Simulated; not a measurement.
For Ta₂Se (P4/nmm, No. 129), LDA (PAW) gives:

| Item | Result |
|---|---|
| lattice parameter a | 3.333 Å |
| lattice parameter c | 9.703 Å |
| cohesive energy | 8.05 eV/atom |

Q: What does r²SCAN+rVV10 (plane waves, PAW) give for the same quantities?

A: 
- lattice constant a: 3.366 Å (increases by 1.0 %)
- lattice parameter c: 9.999 Å (grows by 3.1 %)
- cohesive energy: 6.99 eV/atom (drops by 1.06 eV/atom)

Changes are worked out from the printed values.

Unless a cell is named, each level is at its own relaxed cell (LDA 17.97, r²SCAN+rVV10 18.89 Å³/atom).

Levels without +SOC leave out spin–orbit coupling, which shifts energies and cells of such heavy elements.

Caveats: LDA has no dispersion term, unlike r²SCAN+rVV10, though it tends to give short spacings of layers, chains or molecules (LDA). The program's density-functional and Hartree–Fock values are scalar-relativistic unless marked +SOC, with PAW data made under PBE.
